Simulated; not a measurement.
One structure in several materials: (110) film, 6 layers, bare, biaxial strain +1.5 %. Model cells with vacuum, each cut from its own PBE crystal and relaxed in the symmetry of the start; in-plane lattice held, smallest surface cell. Spin was allowed only where a name says so.

Candidates: GaAs (zinc blende); BP (zinc blende); SiC (zinc blende, 3C); GaP (zinc blende). No spin-orbit coupling.

Q: Order them by gap (lowest first) at the level PBE.

A: SiC (zinc blende, 3C) (0.42 eV), BP (zinc blende) (0.53 eV), GaAs (zinc blende) (0.81 eV), GaP (zinc blende) (1.3 eV)
